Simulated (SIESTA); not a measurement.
```
Ir15
1.0
    5.51927     0.00000     0.00000
   -2.75963     4.77983     0.00000
    0.00000     0.00000     8.95135
Ir
15
Direct
  0.33333   0.16667   0.87500
  0.33333   0.66667   0.37500
  0.33333   0.66667   0.87500
  0.83333   0.16667   0.37500
  0.83333   0.16667   0.87500
  0.83333   0.66667   0.37500
  0.83333   0.66667   0.87500
  0.16667   0.33333   0.12500
  0.16667   0.33333   0.62500
  0.16667   0.83333   0.12500
  0.16667   0.83333   0.62500
  0.66667   0.33333   0.12500
  0.66667   0.33333   0.62500
  0.66667   0.83333   0.12500
  0.66667   0.83333   0.62500
```

Level of theory: LDA PW92, numerical atomic orbitals DZP, PseudoDojo LDA standard norm-conserving potentials (rewritten from UPF to PSML) (SIESTA).

The set-up and first iterations of a SIESTA log for an unrelaxed vacancy in hypothetical hcp iridium (the real metal is fcc), a 2 × 2 × 2 supercell with one atom taken out (15 atoms in the cell):

```
reinit: Reading from file input.fdf

reinit: System Name: Ir15
reinit: System Label: siesta

coor:   Atomic-coordinates input format  =     Cartesian coordinates
coor:                                          (in units of alat)

siesta: Atomic coordinates (Bohr) and species
siesta:      2.60749   1.50542  14.80116  1        1
siesta:      0.00001   6.02170   6.34335  1        2
siesta:      0.00001   6.02170  14.80116  1        3
siesta:      7.82244   1.50542   6.34335  1        4
siesta:      7.82244   1.50542  14.80116  1        5
siesta:      5.21496   6.02170   6.34335  1        6
siesta:      5.21496   6.02170  14.80116  1        7
siesta:     -0.00001   3.01086   2.11445  1        8
siesta:     -0.00001   3.01086  10.57225  1        9
siesta:     -2.60749   7.52714   2.11445  1       10
siesta:     -2.60749   7.52714  10.57225  1       11
siesta:      5.21494   3.01086   2.11445  1       12
   [... lines left out ...]
diag: Parallel block-size                           = 64
diag: Parallel distribution                         =     1 x     1
diag: Used triangular part                          = Lower
diag: Absolute tolerance                            =  0.100E-15
diag: Orthogonalization factor                      =  0.100E-05
diag: Memory factor                                 =  1.0000

superc: Internal auxiliary supercell:     3 x     3 x     3  =      27
superc: Number of atoms, orbitals, and projectors:    405   7695  12960

                        Single-point calculation

superc: Internal auxiliary supercell:     3 x     3 x     3  =      27
superc: Number of atoms, orbitals, and projectors:    405   7695  12960

outcell: Unit cell vectors (Ang):
        5.519268    0.000000    0.000000
       -2.759634    4.779826    0.000000
        0.000000    0.000000    8.951354

outcell: Cell vector modules (Ang)   :    5.519268    5.519268    8.951354
outcell: Cell angles (23,13,12) (deg):     90.0000     90.0000    120.0000
outcell: Cell volume (Ang**3)        :    236.1469
new_DM -- step:     1
Initializing Density Matrix...

Attempting to read DM from file... Failed...
DM filled with atomic data:

InitMesh: MESH = 50 x 50 x 96 = 240000
InitMesh: Mesh cutoff (required, used) =   300.000   302.425 Ry

stepf: Methfessel-Paxton step function
       Using Hermite-Gauss polynomials of order  0
        iscf     Eharris(eV)        E_KS(eV)     FreeEng(eV)     dDmax    Ef(eV) dHmax(eV)
   scf:    1   -46922.211510   -46866.846970   -46866.909902  2.890945 -0.336591 17.886795
   scf:    2   -46178.722995   -46676.822101   -46676.944443  1.469479 -1.486987 51.783959
   scf:    3   -46829.810322   -46894.717565   -46894.795017  0.888584 -1.572003  8.901400
   scf:    4   -46888.715022   -46900.538261   -46900.624219  0.602310 -2.140391  6.679341
   scf:    5   -46907.234937   -46906.783525   -46906.874353  0.318336 -2.486539  1.368656
```

Problem. How does the run end?

Solution. The run ended unconverged after 150 iterations. It gives no final result for the task that was set. The log goes on:

```
   [... 141 lines left out ...]
   scf:  147   -46907.016749   -46907.016757   -46907.108158  0.000103 -2.501537  0.004777
   scf:  148   -46907.016756   -46907.016760   -46907.108160  0.000116 -2.501536  0.003442
   scf:  149   -46907.016757   -46907.016759   -46907.108160  0.000074 -2.501539  0.001517
   scf:  150   -46907.016759   -46907.016760   -46907.108161  0.000044 -2.501536  0.001025
SCF_NOT_CONV: SCF did not converge in maximum number of steps (required).
SCF_NOT_CONV: SCF did not converge in maximum number of steps (required).
Geom step, scf iteration, dDmax, dHmax:    0   150      0.000044     0.000075
Geom step, scf iteration, dDmax, dHmax:    0   150      0.000044     0.000075

ABNORMAL_TERMINATION
ABNORMAL_TERMINATION
Stopping Program from Node:    0
Stopping Program from Node:    0
```

The starting cell comes from a database of computed structures (which also holds hypothetical and non-ambient phases and stackings), without a prior relaxation at this level. Its lattice was rescaled by up to half a per cent. Values carry the incompleteness of an atom-centred basis.

The run was DFT, LDA PW92, numerical atomic orbitals DZP, PseudoDojo LDA standard norm-conserving potentials (rewritten from UPF to PSML). Main settings of its input:

- XC.functional: LDA
- XC.authors: PW92
- potentials: PseudoDojo LDA standard
- PAO.BasisSize: DZP
- PAO.EnergyShift: 0.005 Ry
- MeshCutoff: 300 Ry
- kgrid.MonkhorstPack: 3 3 2
- OccupationFunction: MP
- OccupationMPOrder: 0
- ElectronicTemperature: 0.1 eV
- MaxSCFIterations: 150
- SCF.Mixer.Method: Broyden
